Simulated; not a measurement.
The parent structure is Bi2Se3 in the Bi2Te3 type structure (space group R-3m, No. 166).

```
CELL_PARAMETERS angstrom
      2.07230     1.19644     9.75526
     -2.07230     1.19644     9.75526
      0.00000    -2.39289     9.75526
ATOMIC_POSITIONS crystal
  Bi 0.39938 0.39938 0.39938
  Bi 0.60062 0.60062 0.60062
  Se 0.00000 0.00000 0.00000
  Se 0.21420 0.21420 0.21420
  Se 0.78580 0.78580 0.78580
```

Cartesian axes are those of the cell as printed.

Level of theory: r2SCAN+rVV10 (plane waves to 500 eV, PAW, no SOC).

Before the change:

| Item | Value |
|---|---|
| Band gap | 0.60 eV |
| Volume per atom | 29.02 Å³ |

One thing is altered: biaxial strain −1.95 %, plane normal [001], relaxed out of plane (Cartesian); in-plane vectors clamped, the third vector and the atoms free.

What happens to the band gap, in-plane stress and volume per atom?

The band gap rises by 0.14 eV, from 0.60 eV to 0.74 eV; the mean in-plane stress (compression positive) amounts to +1.8 GPa; the volume per atom shrinks by 0.526 Å³ to 28.50 Å³.

Both gaps are direct at Γ and leave out spin-orbit coupling, which inverts the band edges there in Bi2Se3 and makes it a topological insulator. Neither the size of these gaps nor their rise under strain should be carried over to the real material. Whether these cells are dynamically stable was not tested.

The program is a code for electronic structure.
